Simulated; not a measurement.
Consider SiC (space group P6_3mc, No. 186).

```xyz
8
Lattice="3.0781 0.0000 0.0000 -1.5390 2.6657 0.0000 0.0000 0.0000 10.0760" Properties=species:S:1:pos:R:3 pbc="T T T"
Si     0.0000     0.0000     5.0412
Si     0.0000     0.0000     0.0032
Si     0.0000     1.7771     2.5215
Si     1.5390     0.8886     7.5595
C      0.0000     0.0000     3.1523
C      0.0000     0.0000     8.1904
C      0.0000     1.7771     0.6268
C      1.5390     0.8886     5.6649
```

Calculations: PBEsol (PAW; 420 eV plane waves; scalar-relativistic without spin-orbit coupling).

Base values:

| Quantity | Result |
|---|---|
| Smallest direct gap | 3.24 eV |
| Width of the top valence band | 2.47 eV |

The change: the cell is scaled by 1.0150 in all directions, atoms relaxed at fixed cell.

Question: What happens to the energy relative to the base, smallest direct gap, mean gap deformation potential ΔEg/Δln V (Eg being the indirect gap from Γ to M, not the direct gap) and width of the top valence band?

Answer: The energy goes up by 14 meV/atom; the smallest direct gap decreases by 0.025 eV (3.24 eV → 3.22 eV); the mean gap deformation potential ΔEg/Δln V of the indirect gap amounts to -0.3 eV; the width of the top valence band falls by 0.07 eV (2.47 eV → 2.40 eV).

The base cell is relaxed; the changed cell carries an imposed strain. Whether these cells are dynamically stable was not tested.
